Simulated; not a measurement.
**Short convergence ladders for LiHg (Pm-3m, 2 atoms in the cell)**

```
LiHg
1.0
    3.28482     0.00000     0.00000
    0.00000     3.28482     0.00000
    0.00000     0.00000     3.28482
Li Hg
1 1
Direct
  0.50000   0.50000   0.50000
  0.00000   0.00000   0.00000
```

Base method: LDA (PW92), default PAW files made with PBE (plane waves).

Base settings: basis.ecutwfc = 420 eV; kpoints.mp_grid.grid = 10 10 10; hamiltonian.xc = lda; hamiltonian.pseudopotentials = {kind: paw} (the program's default PAW files); scf.occupations.method = gaussian; scf.occupations.width = 0.1 eV.

Core times come from one kind of shared machine, to one figure; runs under 30 s give none.

**Zone-centre phonons against the mesh**

In this ladder: phonons.method = dfpt.

Frequencies are those of the unrelaxed cell, without the LO-TO term of polar crystals.

Only quantities that move along the ladder and can be compared are tabulated.

| kpoints.mp_grid.grid | highest zone-centre frequency (cm⁻¹) | core time / last (rough) |
|---|---|---|
| 3 3 3 | 255.7 | – |
| 4 4 4 | 241.1 | – |
| 5 5 5 | 246.6 | – |
| 6 6 6 | 253.3 | – |
| 8 8 8 | 248.2 | – |
| 12 12 12 | 247.8 | – |
| 15 15 15 | 249.0 | 0.3 |
| 18 18 18 | 249.6 | 0.6 |
| 23 23 23 | 249.0 | 1 |

Coarsest kpoints.mp_grid.grid that holds the highest zone-centre frequency within 5 cm⁻¹ of the last step, with all finer ones: 5 5 5; the step before is off by 7.9 cm⁻¹.

**The q mesh of the phonons**

In this ladder: kpoints.mp_grid.grid = 12 12 12; phonons.method = dfpt.

Only quantities that move along the ladder and can be compared are tabulated.

Thermal sums run over frequencies interpolated from this q mesh.

```tsv
phonons.qmesh	zero-point energy (meV/atom)	vibrational free energy at 300 K (meV/atom)	core time / last (rough)
1 1 1	26.61	-54.32	–
2 2 2	29.53	-49.14	0.2
3 3 3	29.37	-50.50	0.4
4 4 4	29.64	-48.63	1
```

Coarsest phonons.qmesh that holds the vibrational free energy at 300 K within 1 meV/atom: not settled: the last two steps still differ by 1.9 meV/atom, over half the tolerance, so the ladder does not show it.

Coarsest phonons.qmesh that holds the zero-point energy within 1 meV/atom of the last step, with all finer ones: 2 2 2, at about 0.2 of the last step's time; the step before is off by 3.0 meV/atom.

On the base run: the starting cell comes from a database of computed structures (which also holds hypothetical and non-ambient phases and stackings), without a prior relaxation at this level. Its lattice was rescaled by up to half a per cent. In the base run, with a pressure of about -3 GPa the cell is away from its equilibrium volume at this level.

Keys are those of the program.
